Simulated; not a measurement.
# What biaxial strain +0.50 %, plane normal [001], relaxed out of plane does to Nb

Consider Nb in the bcc (W type) structure (space group Im-3m, No. 229; a = 3.311 Å; relaxed with 0.1 eV smearing). Axes: x, y, z lie along the cube axes.

One thing is altered: biaxial strain +0.50 %, plane normal [001], relaxed out of plane (Cartesian); in-plane vectors clamped, the third vector and the atoms free.

Level of theory: PBE, scalar-relativistic without spin-orbit coupling. k-mesh 28×28×28 (Γ-centred); smearing 0.1 eV (Fermi–Dirac).

The space group changes from Im-3m (No. 229) to I4/mmm (No. 139) and the shortest interatomic distance increases by 0.004 Å to 2.872 Å. The energy grows by 0.6 meV/atom and the pressure (mean of the normal stresses, compression positive) goes from zero to -0.8 GPa. The band gap stays zero and the out-of-plane strain is -0.54 %. The mean in-plane stress (compression positive) comes out as -1.1 GPa.

Whether these cells are dynamically stable was not tested. All final runs are without spin polarisation.
